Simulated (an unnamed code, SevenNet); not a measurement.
## Formation enthalpy of TiAl₃ (I4/mmm, No. 139): levels of theory against measurement

Reference value: -0.379 ± 0.01 eV/atom (measured, 298 K, copied from a table, unchecked, not corrected to a static lattice; as tabulated in Wang et al. (2021), doi:10.1038/s41598-021-94550-5).

```json
[
 {"level (code)": "SevenNet-l3i5 (SevenNet)", "value (eV/atom)": "-0.433", "difference (eV/atom)": "-0.054"},
 {"level (code)": "LDA (unnamed code)", "value (eV/atom)": "-0.419", "difference (eV/atom)": "-0.040"},
 {"level (code)": "PBE (unnamed code)", "value (eV/atom)": "-0.398", "difference (eV/atom)": "-0.019"},
 {"level (code)": "PBEsol (unnamed code)", "value (eV/atom)": "-0.405", "difference (eV/atom)": "-0.026"},
 {"level (code)": "r²SCAN (unnamed code)", "value (eV/atom)": "-0.436", "difference (eV/atom)": "-0.057"},
 {"level (code)": "HSE06 (unnamed code)", "value (eV/atom)": "-0.443", "difference (eV/atom)": "-0.064"},
 {"level (code)": "PBE0 (unnamed code)", "value (eV/atom)": "-0.459", "difference (eV/atom)": "-0.080"}
]
```

Nearest, and too close to rank with a margin of 0.050 eV/atom (twice that across the reference) picked here for doubts on the reference and the settings, and for temperature and zero-point motion: PBE (-0.019 eV/atom), PBEsol (-0.026 eV/atom), LDA (-0.040 eV/atom), SevenNet-l3i5 (-0.054 eV/atom), r²SCAN (-0.057 eV/atom), HSE06 (-0.064 eV/atom). Within 0.1 eV/atom: SevenNet-l3i5, LDA, PBE, PBEsol, r²SCAN, HSE06, PBE0. Of the first-principles levels, DFT without exact exchange (LDA, PBE, PBEsol, r²SCAN) would do here.

The measured value isn't corrected to a static lattice, so vibrations enter the comparison.  HSE06, PBE0: the run has no spin polarisation, so it can have missed a magnetic state. Each level is taken at its own relaxed cell. Cutoffs and k meshes differ between the levels. The unnamed code's density-functional and Hartree–Fock values are scalar-relativistic unless marked +SOC, with PAW data made under PBE.

Machine-learned potentials (SevenNet-l3i5) are trained on DFT data, which may include these solids.

Differences are worked out from the printed values.

The unnamed code is a first-principles code.
